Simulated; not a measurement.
Base system: AlN in the wurtzite structure (space group P6_3mc, No. 186).

```
AlN
1.0
    3.13030     0.00000     0.00000
   -1.56515     2.71092     0.00000
    0.00000     0.00000     5.01801
Al N
2 2
Cartesian
  1.56515   0.90364   0.01693
  0.00000   1.80728   2.52593
  1.56515   0.90364   3.12034
  0.00000   1.80728   0.61133
```

Cartesian axes are those of the cell as printed.

The values are results of PBE, without spin-orbit coupling, not measurements.

Strains are applied to the cell and any free atomic positions relax.

One change was made to it. Results:

```csv
quantity,base,after
gap character,direct at Γ,"indirect, Γ → K"
"valence-band top at Γ (three highest levels, from the VBM)","0.00, -0.20, -0.20 eV","0.00, -0.25, -0.25 eV"
energy relative to the base (free energy F),0 meV/atom,+128 meV/atom
```

Question: Name the change that was made.
(A) isotropic strain −1.98 %
(B) isotropic strain +0.32 %
(C) isotropic strain −4.41 %
(D) tensor shear ε_yz = −1.36 %

Answer: C, isotropic strain −4.41 %. For comparison, the gap character in the other runs: tensor shear ε_yz = −1.36 % gives direct at Γ; isotropic strain +0.32 % gives direct at Γ; isotropic strain −1.98 % gives direct at Γ.

No phonon test of stability was made. Labels are those of the standard path for the cell's own space group.
